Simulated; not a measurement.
## A computed series for BP: response to strain

The parent structure is BP in the zinc blende structure (space group F-43m, No. 216; a = 4.548 Å). Axes: x, y, z lie along the cube axes.

Strains are applied to the cell and any free atomic positions relax; under biaxial strain the out-of-plane vector relaxes too; under stress the whole cell relaxes.

Calculations: PBE, scalar-relativistic without spin-orbit coupling.

Base values:

- Band gap = 1.25 eV

### Question
The aim is a band gap between 1.35 eV and 1.49 eV. Which of these changes reaches it?
A. isotropic strain +4.57 %
B. uniaxial strain ε_yy = −0.20 %
C. biaxial strain −1.00 %, plane normal [001], relaxed out of plane
D. uniaxial stress, 5 GPa compression along z

### Answer
A, isotropic strain +4.57 %. It gives 1.43 eV; uniaxial strain ε_yy = −0.20 % gives 1.22 eV; biaxial strain −1.00 %, plane normal [001], relaxed out of plane gives 1.12 eV; uniaxial stress, 5 GPa compression along z gives 0.95 eV. Changes not listed may reach it too

Stability under load was not tested beyond the relaxation.
